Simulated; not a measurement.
Take AlN in the zinc blende structure (space group F-43m, No. 216; a = 4.403 Å) as the base. Axes: x, y, z lie along the cube axes.

The values are results of PBE, no spin-orbit coupling, not measurements.

Strains are applied to the cell and any free atomic positions relax.

One change was made to it. Results:

The smallest direct gap shrinks by 0.252 eV to 3.72 eV; the energy rises by 5.8 meV/atom; the band gap falls by 0.086 eV to 3.23 eV; the pressure (mean of the normal stresses, compression positive) goes from zero to -4.57 GPa.

### Question
Which of these changes matches the shifts?
A. uniaxial strain ε_zz = −1.00 %
B. uniaxial strain ε_zz = +2.50 %
C. uniaxial strain ε_zz = +1.00 %
D. uniaxial strain ε_zz = −2.00 %
E. uniaxial strain ε_zz = +2.00 %

### Answer
B, uniaxial strain ε_zz = +2.50 %. For comparison, the energy relative to the base in the other runs: uniaxial strain ε_zz = +2.00 % gives +3.7 meV/atom; uniaxial strain ε_zz = +1.00 % gives +0.9 meV/atom; uniaxial strain ε_zz = −2.00 % gives +3.8 meV/atom; uniaxial strain ε_zz = −1.00 % gives +0.9 meV/atom.

Whether these cells are dynamically stable was not tested. This is not the structure that AlN has at room temperature and ambient pressure.
